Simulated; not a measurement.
Wall time (energy and forces) at one geometry of anthracene (C14H10) on 8 threads on AMD EPYC 9R45. Gaussian bases, the program's default integral fits, an otherwise idle machine; small jobs can leave threads idle. Runs that failed, didn't converge or took under 1.5 s, and coupled-cluster runs on cards, are not listed; times within a tenth of each other aren't ordered, and start-up weighs on times of seconds.

```csv
level/basis,basis functions,runs,time
PBE/def2-TZVPD,608,1,3.7 s
r2SCAN/def2-TZVPD,608,1,5.1 s
PBE0/def2-TZVPD,608,1,6.1 s
wB97M-V/def2-TZVPD,608,1,11.1 s
```
